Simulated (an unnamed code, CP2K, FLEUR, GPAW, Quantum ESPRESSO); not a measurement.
## YbC2 (I4/mmm, 3 atoms in the cell) computed with different codes at matched settings

Self-consistent single point, at a second geometry (lattice scaled by 0.98). First geometry:

```yaml
crystal:
  lattice:
    - [-1.90793, 1.90793, 3.21379]
    - [1.90793, -1.90793, 3.21379]
    - [1.90793, 1.90793, -3.21379]
  atoms:
    - { symbol: Yb, position: [0.00000, 0.00000, 0.00000] }
    - { symbol: C, position: [0.59808, 0.59808, 0.00000] }
    - { symbol: C, position: [0.40192, 0.40192, 0.00000] }
```

Shared settings, as the unnamed code writes them: kpoints.mp_grid.grid = 8 8 8; scf.occupations.method = fermi_dirac; scf.occupations.width = 0.01 eV. Potentials and cutoffs stand in the table.

```
code                                                                                             model  ΔF from the first geometry (meV/atom)  pressure (GPa)  largest force (eV/Å)           cutoff
----------------  ------------------------------------------------------------------------------------  -------------------------------------  --------------  --------------------  ---------------
unnamed                                                            LDA (PW92), PAW files made with PBE                                  -45.8           -5.39                 3.030          default
Quantum ESPRESSO                                LDA (PZ), SSSP 1.1.2 efficiency (PBE) pseudopotentials                                  -46.9           -5.47                 3.391            50 Ry
FLEUR                     LDA (Perdew-Zunger), all-electron FLAPW (FLEUR), scalar-relativistic valence                                  -42.8               –                 3.129  Kmax 4.7 1/bohr
GPAW                                     LDA (Perdew-Wang 92), GPAW PAW datasets LDA (gpaw-data 1.0.1)                                  -41.5               –                 3.048           950 eV
CP2K              LDA (Pade form), GPW, DZVP-MOLOPT-SR-GTH basis, GTH-PADE potentials (GTH_POTENTIALS)                                  -52.9           -6.34                 3.109      grid 800 Ry
```

A dash marks a value that a program does not give, or that is left out as unsure.

On the unnamed code's run: spin-orbit coupling is off. Spin polarisation is off.

The spread over the programs that give each value: ΔF from the first geometry within 11.4 meV/atom; pressure within 0.95 GPa; largest force within 0.361 eV/Å.

CP2K uses small atom-centred bases, whose incompleteness enters pressures, forces and empty levels differently from a plane-wave cutoff. FLEUR treats all electrons, but the usual bases taken here (sphere radii, linearisation, local orbitals, empty states) were not tested for convergence, so the values are no reference for the others. The unnamed code's pressure is given at a fixed set of plane waves, as the other plane-wave codes print theirs; with its correction for the finite basis it is -5.15 GPa (the shift of 0.24 GPa shows how far the cutoff is from converged). The pressure of GPAW is left out: its cutoff lies under the one at which its stress was checked. The same LDA comes in different parametrisations, which differ slightly. In the force vectors, Quantum ESPRESSO (by 0.343) and FLEUR (by 0.081) lie more than 0.08 eV/Å from the median of the plane-wave programs.

The starting cell comes from a database of computed structures (which also holds hypothetical and non-ambient phases and stackings), without a prior relaxation at this level. For this run, on top of that: lattice scaled by 0.98.

Keys are those of the unnamed code.
